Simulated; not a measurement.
Li on the 1x1 (0001) surface of hcp Ru, one in a 1x1 cell, energies for each (6.4 Å²). Energies are against an atom of bcc Li, without zero-point or thermal terms; each row is named by its start.

Method: PBE (plane waves to 420 eV, PAW).

Slab: 4 Ru atoms (one a layer), 6.3 Å thick at the start under the adsorbate (thin: gaps and levels are the slab's own); k 12x12x1, smearing 0.1 eV, dipole-corrected; 2 atoms held, the rest relaxed; each run with such symmetry as its start has; no spin, no spin-orbit, no U, no dispersion correction.

A negative adsorption energy means that the adsorbate is more stable on the surface than in its reference. Heights count from the host atoms within 0.3 Å of the top one.

```csv
starting site,E_ads (eV),height (Å),nearest host atom (Å),bonded to,Δ work function (eV),lateral drift (Å)
top Ru,-0.19,2.51,Ru 2.51,Ru,-0.93,0.0
hollow Ru-Ru-Ru,-0.52,2.17,Ru 2.68,3 Ru,-1.36,0.0
hollow Ru-Ru-Ru over Ru at depth 2.1 Å,-0.52,2.16,Ru 2.67,3 Ru,-1.38,0.0
bridge Ru-Ru (span 2.7 Å),-0.49,[?],Ru 2.58,2 Ru,-1.32,0.0
```

Problem. Fill in the missing entries.

Solution. 
- bridge Ru-Ru (span 2.7 Å), height (Å): 2.20
